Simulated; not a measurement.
**ZnCo3C: alloy series**

The parent structure is ZnCo$_{3}$C in the anti-perovskite structure (space group Pm-3m, No. 221; ferromagnetic; a cell from a computed database, its experimental status unchecked).

```cif
data_CCo3Zn
_chemical_formula_sum 'Zn1 Co3 C1'
_space_group_name_H-M_alt 'Pm-3m'
_space_group_IT_number 221
_space_group_name_Hall '-P 4 2 3'
_cell_length_a 3.68382
_cell_length_b 3.68382
_cell_length_c 3.68382
_cell_angle_alpha 90.000
_cell_angle_beta 90.000
_cell_angle_gamma 90.000
loop_
_atom_site_label
_atom_site_type_symbol
_atom_site_symmetry_multiplicity
_atom_site_Wyckoff_symbol
_atom_site_fract_x
_atom_site_fract_y
_atom_site_fract_z
_atom_site_occupancy
Zn1 Zn 1 a 0.00000 0.00000 0.00000 1
Co1 Co 3 c 0.00000 0.50000 0.50000 1
C1 C 1 b 0.50000 0.50000 0.50000 1
```

The other end (x = 1) is BeCo3C in the anti-perovskite structure (space group Pm-3m, No. 221; ferromagnetic; a hypothetical phase, not in the database extracts checked): 9.43 Å³/atom, gap zero; this end may not be an ambient phase.

Be replaces a fraction x of Zn; each row is one arrangement (x, atoms in the cell, starting space group or random), fully relaxed.

The values are results of Kohn–Sham DFT with the PBEsol functional, run with PAW and 420 eV plane waves, spin-orbit coupling left out, not measurements.

Notes on the quantities. mixing energy: to 0.01 eV only: unlike meshes or grids; against an end that may be hypothetical; deviation of the volume from the linear: Vegard-type) interpolation.

| variant | mixing energy | density | deviation of the volume from the linear | shortest interatomic distance | largest site moment |
|---|---|---|---|---|---|
| base | – | 8.44 g/cm³ | – | 1.842 Å | 0.34 μB |
| x(Be) = 0.5, 10 atoms, P4/mmm (arrangement B) | 0.00 eV/atom | 7.74 g/cm³ | -0.1 % | 1.824 Å | 0.37 μB |
| x(Be) = 0.5, 10 atoms, P4/mmm (arrangement A) | 0.00 eV/atom | 7.73 g/cm³ | 0.0 % | 1.820 Å | 0.34 μB |
| x(Be) = 0.5, 10 atoms, Fm-3m | +0.01 eV/atom | 7.72 g/cm³ | ___ | ___ | 0.34 μB |

Question: Complete the table.

Answer: 
- x(Be) = 0.5, 10 atoms, Fm-3m, deviation of the volume from the linear: +0.1 %
- x(Be) = 0.5, 10 atoms, Fm-3m, shortest interatomic distance: 1.825 Å

Other magnetic orders, which the real material may have, were not ruled out. These are small ordered cells, not random alloys; other orderings at the same x differ. No phonon test of stability was made.
